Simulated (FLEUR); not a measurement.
## Input and output of a self-consistent single point for Ga2HgTe4 (I-4, 7 atoms in the cell) (FLEUR)

Computed with PBEsol, all-electron FLAPW (FLEUR), scalar-relativistic valence.

Input:

Input of the input generator:

```
Ga2HgTe4 FLAPW
&input film=f /
-5.8611934454 5.8611934454 11.2607929390
5.8611934454 -5.8611934454 11.2607929390
5.8611934454 5.8611934454 -11.2607929390
1.0
1.0 1.0 1.0

7
31 0.5000000000 0.5000000000 -0.0000000000
31 0.2500000000 0.7500000000 0.5000000000
80 0.0000000000 -0.0000000000 -0.0000000000
52 0.6079400000 0.1369200000 0.0204800000
52 0.8630800000 0.8835600000 0.4710200000
52 0.1164400000 0.5874600000 0.9795200000
52 0.4125400000 0.3920600000 0.5289800000

&comp jspins=1 /
&exco xctyp='PBEs' /
&kpt div1=3 div2=3 div3=3 /
&end /
```

```xml
<?xml version="1.0" encoding="UTF-8" standalone="no"?>
<fleurInput fleurInputVersion="0.39">
   <comment>
      Ga2HgTe4 FLAPW                                                                                      
   </comment>
   <calculationSetup>
      <cutoffs Kmax="4.3" Gmax="17.2" GmaxXC="17.2" numbands="0"/>
      <scfLoop itmax="80" minDistance="0.00001" maxIterBroyd="15" imix="Anderson" alpha="0.05" precondParam="0.0" spinf="2.0"/>
      <coreElectrons ctail="T" frcor="F" kcrel="0" coretail_lmax="0"/>
      <xcFunctional name="PBEs" relativisticCorrections="F"/>
      <magnetism jspins="1"/>
      <soc l_soc="F" theta="0.0" phi="0.0" spav="F"/>
      <expertModes spex="0" secvar="F"/>
      <geometryOptimization l_f="T" forcealpha="1.0" forcemix="BFGS" epsdisp="0.00001" epsforce="0.00001"/>
      <ldaU l_linMix="F" mixParam="0.05" spinf="1.0"/>
   </calculationSetup>
   <cell>
      <bzIntegration valenceElectrons="108.0" mode="hist" fermiSmearingEnergy="0.00036749">
         <kPointListSelection listName="default-1"/>
         <!-- k-points included here -->
         <xi:include xmlns:xi="http://www.w3.org/2001/XInclude" href="kpts.xml"> </xi:include>
      </bzIntegration>
      <!-- symmetry operations included here -->
      <xi:include xmlns:xi="http://www.w3.org/2001/XInclude" href="sym.xml"> </xi:include>
      <bulkLattice scale="1.0">
         <bravaisMatrix>
            <row-1>   -5.8611934453999996     5.8611934453999996    11.2607929389999999</row-1>
            <row-2>    5.8611934453999996    -5.8611934453999996    11.2607929389999999</row-2>
            <row-3>    5.8611934453999996     5.8611934453999996   -11.2607929389999999</row-3>
         </bravaisMatrix>
      </bulkLattice>
   </cell>
   <atomSpecies>
      <species name="Gallium (Ga)" element="Ga" atomicNumber="31">
         <mtSphere radius="2.33" gridPoints="803" logIncrement="0.015"/>
         <atomicCutoffs lmax="10" lnonsphr="8"/>
         <electronConfig flipSpins="F">
            <coreConfig>(1s1/2) (2s1/2) (2p1/2) (2p3/2) (3s1/2) (3p1/2) (3p3/2)</coreConfig>
            <valenceConfig>(4s1/2) (3d3/2) (3d5/2) (4p1/2) (4p3/2)</valenceConfig>
            <stateOccupation state="(4p1/2)" spinUp="0.1666666666667" spinDown="0.1666666666667"/>
            <stateOccupation state="(4p3/2)" spinUp="0.3333333333333" spinDown="0.3333333333333"/>
         </electronConfig>
         <energyParameters s="4" p="4" d="3" f="4"/>
      </species>
      <species name="Mercury (Hg)" element="Hg" atomicNumber="80">
         <mtSphere radius="2.68" gridPoints="925" logIncrement="0.015"/>
         <atomicCutoffs lmax="10" lnonsphr="8"/>
         <electronConfig flipSpins="F">
            <coreConfig>(1s1/2) (2s1/2) (2p1/2) (2p3/2) (3s1/2) (3p1/2) (3p3/2) (4s1/2) (3d3/2) (3d5/2) (4p1/2) (4p3/2) (5s1/2) (4d3/2) (4d5/2) (4f5/2) (4f7/2)</coreConfig>
            <valenceConfig>(5p1/2) (5p3/2) (6s1/2) (5d3/2) (5d5/2)</valenceConfig>
         </electronConfig>
         <energyParameters s="6" p="6" d="5" f="5"/>
         <lo type="SCLO" l="1" n="5" eDeriv="0"/>
      </species>
      <species name="Tellurium (Te)" element="Te" atomicNumber="52">
         <mtSphere radius="2.33" gridPoints="803" logIncrement="0.016"/>
         <atomicCutoffs lmax="10" lnonsphr="8"/>
         <electronConfig flipSpins="F">
            <coreConfig>(1s1/2) (2s1/2) (2p1/2) (2p3/2) (3s1/2) (3p1/2) (3p3/2) (4s1/2) (3d3/2) (3d5/2) (4p1/2) (4p3/2)</coreConfig>
            <valenceConfig>(5s1/2) (4d3/2) (4d5/2) (5p1/2) (5p3/2)</valenceConfig>
            <stateOccupation state="(5p1/2)" spinUp="0.6666666666667" spinDown="0.6666666666667"/>
            <stateOccupation state="(5p3/2)" spinUp="1.3333333333333" spinDown="1.3333333333333"/>
         </electronConfig>
         <energyParameters s="5" p="5" d="5" f="4"/>
         <lo type="SCLO" l="2" n="4" eDeriv="0"/>
      </species>
   </atomSpecies>
   <atomGroups>
      <atomGroup species="Gallium (Ga)">
         <relPos label="                   1">1.000/2.000 1.000/2.000 .0000000000</relPos>
         <force calculate="T" relaxXYZ="TTT"/>
      </atomGroup>
      <atomGroup species="Gallium (Ga)">
         <relPos label="                   2">1.000/4.000 -1.000/4.000 1.000/2.000</relPos>
         <force calculate="T" relaxXYZ="TTT"/>
      </atomGroup>
      <atomGroup species="Mercury (Hg)">
         <relPos label="                   3">.0000000000 .0000000000 .0000000000</relPos>
         <force calculate="T" relaxXYZ="TTT"/>
      </atomGroup>
      <atomGroup species="Tellurium (Te)">
         <relPos label="                   4">-.3920600000 .1369200000 .0204800000</relPos>
         <relPos label="                   5">-.1369200000 -.1164400000 .4710200000</relPos>
         <relPos label="                   6">.1164400000 -.4125400000 -.0204800000</relPos>
         <relPos label="                   7">.4125400000 .3920600000 -.4710200000</relPos>
         <force calculate="T" relaxXYZ="TTT"/>
      </atomGroup>
   </atomGroups>
   <output dos="F" band="F" slice="F">
      <checks vchk="F" cdinf="F"/>
      <bandDOS minEnergy="-.5*Htr" maxEnergy="0.5*Htr" sigma="0.015" storeEVData="T"/>
      <vacuumDOS vacdos="F" integ="F" star="F" nstars="0" locx1="0.0" locy1="0.0" locx2="0.0" locy2="0.0" nstm="0" tworkf="0.0"/>
      <unfoldingBand unfoldBand="F" supercellX="1" supercellY="1" supercellZ="1"/>
      <plotting iplot="0" polar="F">
         <plot TwoD="T" vec1="  1.0  0.0  0.0" vec2="  0.0  1.0  0.0" vec3="  0.0  0.0  1.0" zero="  0.0  0.0  0.0" file="plot"/>
      </plotting>
      <chargeDensitySlicing numkpt="0" minEigenval="0.0" maxEigenval="0.0" nnne="0" pallst="F"/>
      <specialOutput eonly="F"/>
      <magneticCircularDichroism mcd="F" energyLo="-10.0" energyUp="0.0"/>
   </output>
  <!-- We include the file relax.xml here to enable relaxations (see documentation) -->
  <xi:include xmlns:xi="http://www.w3.org/2001/XInclude" href="relax.xml"> <xi:fallback/> </xi:include>
</fleurInput>
```

The program printed (abridged):

```
      Welcome to FLEUR        (www.flapw.de)
      MaX-Release 8.1          (www.max-centre.eu)

 ========== k-point set info ==========
 Selected k-point list: default-1
 k-point list type: mesh
 3 x 3 x 3
 Number of k points: 6

 ------------Calculation Setup---------------------------
           1           2           3           6
 Number of basis functions:         2125
 Iteration:     1   Distance:       6.82354527 me/bohr^3
 Iteration:     2   Distance:       6.22729145 me/bohr^3
 Iteration:     3   Distance:       3.21101367 me/bohr^3
 Iteration:     4   Distance:       1.08798649 me/bohr^3
 Iteration:     5   Distance:       0.53909192 me/bohr^3
 Iteration:     6   Distance:       0.20767819 me/bohr^3
   [... 8 lines left out ...]
 Iteration:    15   Distance:       0.00014246 me/bohr^3
 Iteration:    16   Distance:       0.00012699 me/bohr^3
 Iteration:    17   Distance:       0.00006579 me/bohr^3
 Iteration:    18   Distance:       0.00002970 me/bohr^3
 Iteration:    19   Distance:       0.00000989 me/bohr^3
 Reset of history

 Run finished successfully
 Stop message:
   Structural relaxation: new displacements generated

[file out, last iteration]
             iter=     20
          p o t e n t i a l   g e n e r a t o r
[...]
          integral of pseudo charge density inside the slab=        0.000000   0.000000
     coulomb potential in the interstitial region:
          density-coulomb potential integrals
          total density-coulomb potenti   -84640.0126607496
          density-effective potential integrals for spin  1
          total density-effective poten   -8.6231013397E+04
          charge density-energy density integrals
          total charge density-energy d   -1.2096422977E+03
 Updated energy parameters for spin:           1
  Atom    1 4s branch from -5.07 to  0.92 htr. ; e_l = -0.0483
  Atom    1 4p branch from -3.26 to  1.55 htr. ; e_l =  0.1482
  Atom    1 3d branch from -9.99 to -0.31 htr. ; e_l = -0.3393
  Atom    1 4f branch from -9.99 to  3.29 htr. ; e_l =  0.5014
  Atom    2 4s branch from -5.07 to  0.92 htr. ; e_l = -0.0478
  Atom    2 4p branch from -3.26 to  1.55 htr. ; e_l =  0.1491
  Atom    2 3d branch from -9.99 to -0.31 htr. ; e_l = -0.3403
  Atom    2 4f branch from -9.99 to  3.29 htr. ; e_l =  0.5025
  Atom    3 6s branch from -4.02 to  0.85 htr. ; e_l =  0.0367
  Atom    3 6p branch from -2.11 to  1.66 htr. ; e_l =  0.2471
  Atom    3 5d branch from-12.48 to  0.08 htr. ; e_l = -0.0165
  Atom    3 5f branch from -3.22 to  2.05 htr. ; e_l =  0.5579
  Atom    3 5p branch from-20.82 to -2.11 htr. ; e_l(l -2.1729
  Atom    4 5s branch from -5.63 to  0.70 htr. ; e_l = -0.2499
  Atom    4 5p branch from -3.79 to  1.46 htr. ; e_l =  0.0046
  Atom    4 5d branch from -1.09 to  2.79 htr. ; e_l =  0.2160
  Atom    4 4f branch from -9.99 to  1.68 htr. ; e_l =  0.3694
  Atom    4 4d branch from-20.16 to -1.09 htr. ; e_l(l -1.1287
[...]
 fermi energy and band-weighting factors:
at   0.33333   0.66667  -0.33333   k-weight:    0.148148
   82 eigenvalues :
   -2.116357   -2.115966   -2.115951   -1.133257   -1.133249   -1.133222   -1.133212   -1.133199
   -1.133188   -1.133183   -1.133170   -1.130641   -1.130627   -1.130623   -1.130618   -1.129781
   -1.129745   -1.129743   -1.129731   -1.129195   -1.129163   -1.129150   -1.129141   -0.349237
   [... 8 lines left out ...]
   [... 2 blocks of this kind left out ...]

[...]
FERMIE:
          first approx. to ef    (T=0)  :   0.200244 htr   (energy of the highest occ. eigenvalue)
          number of occ. states  (T=0)  :        324
          first approx. to seigv (T=0)  : -64.479904 htr
          sum of weights of occ. states :  54.000000
          sum of semicore charge        :   0.000000 e
FERHIS:  Fermi-Energy by histogram:
          bandgap                     :   0.024400 htr
          charge neutrality (T=0)     :   0.000000    (zero if the highest occ. eigenvalue is "entirely" occupied)
          no eigenvalues within 8 tkb of ef reverts to the t=0 k method.
          number of occ. states       :       324
          sum of the valence weights  :   54.000000
          entropy         :   0.000000 *kb htr/K =   0.00000 htr/K
          sum of val. single particle energies:       -64.4799040423 htr
 Direct bandgap for spin            1 :    2.4400099740646775E-002  Htr
 at k-point            6  with k-vector    0.0000000000000000        0.0000000000000000        0.0000000000000000
          valence density: spin= 1
[...]
     l-like charge
     atom     s        p        d        f        total
 -->  1    0.85186  0.69276  9.93794  0.01117   11.49664
 -->  2    0.84915  0.68348  9.93766  0.01095   11.48407
 -->  3    0.78396  6.43633  9.44706  0.01960   16.69279
 -->  4    1.32234  1.83939  9.96154  0.00610   13.13054
          total charge for spin  1=  108.000000
          interst. charge =      15.804337
          mt charge=             11.496645   11.484067   16.692785   13.130541
          total charge  =  108.000000
          z= 31.     r(1)=  0.138929E-04     dx= 0.015000     m.t.index= 803
               n    l     j    energy       weight
               1.   0.   0.5 -375.1544      2.0000
               2.   0.   0.5  -45.9726      2.0000
               2.   1.   0.5  -40.6669      2.0000
               2.   1.   1.5  -39.6520      4.0000
               3.   0.   0.5   -5.0700      2.0000
               3.   1.   0.5   -3.3561      2.0000
               3.   1.   1.5   -3.2227      4.0000
          atom type    1  (spin 1)
          kinetic energy=  0.184650731767E+04     sum of the eigenvalues= -0.111193900715E+04
          0.00109055  electrons lost from core.
   [... 3 blocks of this kind left out ...]

          total charge for spin  1=  350.000000
          interst. charge =      15.813783
          mt charge=             29.495568   29.482991   78.692660   49.128749
          total charge  =  350.000000
          zc=   350.000000     qfix=    1.000000
     t o t a l  e n e r g y
          sum of eigenvalues =            -30850.7432319142
          density-coulomb potential int   -84640.0126607496
          density-effective potential i   -86231.0133971875
          charge density-ex.-corr.energ    -1209.6422977396
          el.-nucl. inter. diff. m.t.       2337.5138894269
          Madelung term for atom type:       -12.3823746079
          el.-nucl. inter. diff. m.t.       2337.4093957434
          Madelung term for atom type:       -12.4666260310
          el.-nucl. inter. diff. m.t.      24784.3095006345
          Madelung term for atom type:       -28.8971490800
          el.-nucl. inter. diff. m.t.      32919.4390470071
          Madelung term for atom type:      -136.1137647625
 ---->    total energy=                   -50717.9102101346 htr
 ---->    (input%tkb*entropy) TS=              0.0000000000 htr
 ---->    free energy=                    -50717.9102101346 htr
      extrapolation for T->0
 ---->    total electron energy=          -50717.9102101346 htr
 ***** TOTAL FORCES ON ATOMS *****
 TOTAL FORCE FOR ATOM TYPE=  1  X=  0.000   Y=  0.000   Z= 11.261
                       FX_TOT= 0.000000 FY_TOT= 0.000000 FZ_TOT= 0.000000
 TOTAL FORCE FOR ATOM TYPE=  2  X=  0.000   Y=  5.861   Z= -5.630
                       FX_TOT= 0.000000 FY_TOT= 0.000000 FZ_TOT= 0.000000
 TOTAL FORCE FOR ATOM TYPE=  3  X=  0.000   Y=  0.000   Z=  0.000
                       FX_TOT= 0.000000 FY_TOT= 0.000000 FZ_TOT= 0.000000
 TOTAL FORCE FOR ATOM TYPE=  4  X=  3.220   Y= -2.980   Z= -3.104
                       FX_TOT= 0.000390 FY_TOT= 0.002888 FZ_TOT=-0.001021
```

The run converged in 19 iterations. FLEUR gives forces in its relaxation mode, with a further iteration, so its stop message speaks of a relaxation.

The starting cell comes from a database of computed structures (which also holds hypothetical and non-ambient phases and stackings), without a prior relaxation at this level. Spin-orbit coupling is off. Values depend on the basis (sphere radii, cutoffs, local orbitals), which need not be converged.

These are the values that this program gave, and no reference: the default basis lacks the next d shell.

Cost on one core of a shared machine: roughly 10 min.
